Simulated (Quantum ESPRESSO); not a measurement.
A self-consistent single point of PbF4 (I4/mmm, 5 atoms in the cell) with Quantum ESPRESSO.

Computed with PBEsol, spin-orbit coupling, PseudoDojo fully relativistic norm-conserving (PBESOL) pseudopotentials (plane waves; Quantum ESPRESSO 7.5).

```xyz
5
Lattice="-2.1751 2.1751 3.9849 2.1751 -2.1751 3.9849 2.1751 2.1751 -3.9849" Properties=species:S:1:pos:R:3 pbc="T T T"
Pb     0.0000     0.0000     0.0000
F      0.0000     0.0000     5.9627
F      0.0000     0.0000     2.0072
F      0.0000     2.1751     0.0000
F      2.1751     0.0000     0.0000
```

Reference input (self-consistent single point, DFT, PBEsol, plane waves, GBRV 1.5 ultrasoft (PBESOL) pseudopotentials): ecutwfc = 40 Ry; ecutrho = 200 Ry; occupations = fixed; potentials = {Pb: pb_pbesol_v1.uspp.F.UPF, F: f_pbesol_v1.4.uspp.F.UPF}; K_POINTS = automatic 6 6 6 0 0 0; nbnd = 23; conv_thr = 1e-10 Ry; mixing_beta = 0.5. This run's input differs from it in these lines:

```diff
@@ -13,6 +13,7 @@
    ntyp = 2
-   ecutwfc = 40
-   ecutrho = 200
+   ecutwfc = 85
    occupations = 'fixed'
-   nbnd = 23
+   nbnd = 46
+   noncolin = .true.
+   lspinorb = .true.
 /
@@ -23,4 +24,4 @@
 ATOMIC_SPECIES
-Pb   207.2000  pb_pbesol_v1.uspp.F.UPF
-F     18.9984  f_pbesol_v1.4.uspp.F.UPF
+Pb   207.2000  Pb.upf
+F     18.9984  F.upf
 CELL_PARAMETERS alat
```

Output, abridged:

```
     Self-consistent Calculation

     iteration #  1     ecut=    85.00 Ry     beta= 0.50

     total energy              =    -336.42529471 Ry
     estimated scf accuracy    <       0.70655862 Ry

     iteration #  2     ecut=    85.00 Ry     beta= 0.50

     total energy              =    -336.64008075 Ry
     estimated scf accuracy    <       0.16508659 Ry

     iteration #  3     ecut=    85.00 Ry     beta= 0.50

     total energy              =    -336.66422189 Ry
     estimated scf accuracy    <       0.01521484 Ry

   [... 7 blocks of this kind left out ...]

     iteration # 11     ecut=    85.00 Ry     beta= 0.50

     total energy              =    -336.66733621 Ry
     estimated scf accuracy    <          2.6E-10 Ry

     iteration # 12     ecut=    85.00 Ry     beta= 0.50
     End of self-consistent calculation

     highest occupied, lowest unoccupied level (ev):     1.5203    3.2167

!    total energy              =    -336.66733621 Ry
     estimated scf accuracy    <          4.6E-11 Ry

     convergence has been achieved in  12 iterations

     Forces acting on atoms (cartesian axes, Ry/au):

     atom    1 type  1   force =    -0.00000000   -0.00000000    0.00000000
     atom    2 type  2   force =     0.00000000    0.00000000    0.02025024
     atom    3 type  2   force =    -0.00000000   -0.00000000   -0.02025024
     atom    4 type  2   force =    -0.00000000   -0.00000000   -0.00000000
     atom    5 type  2   force =    -0.00000000   -0.00000000    0.00000000

     Total force =     0.028638     Total SCF correction =     0.000002

          total   stress  (Ry/bohr**3)                   (kbar)     P=      -22.67
  -0.00011106  -0.00000000   0.00000000          -16.34       -0.00        0.00
   0.00000000  -0.00011106   0.00000000            0.00      -16.34        0.00
   0.00000000   0.00000000  -0.00024013            0.00        0.00      -35.32

   JOB DONE.
```

The run converged in 12 iterations. Against the reference run the pressure goes from -3.66 to -2.27 GPa, the largest force goes from 0.662 to 0.521 eV/Å and the gap on the mesh goes from 1.724 to 1.696 eV. The pseudopotentials, the cutoffs and spin-orbit coupling all change at once here, so these shifts can't be put down to spin-orbit coupling alone.

The starting cell comes from a database of computed structures (which also holds hypothetical and non-ambient phases and stackings), without a prior relaxation at this level. Its lattice was rescaled by a random factor within 2.5 % of one.

Cost on one core of a shared machine: roughly 8 min.
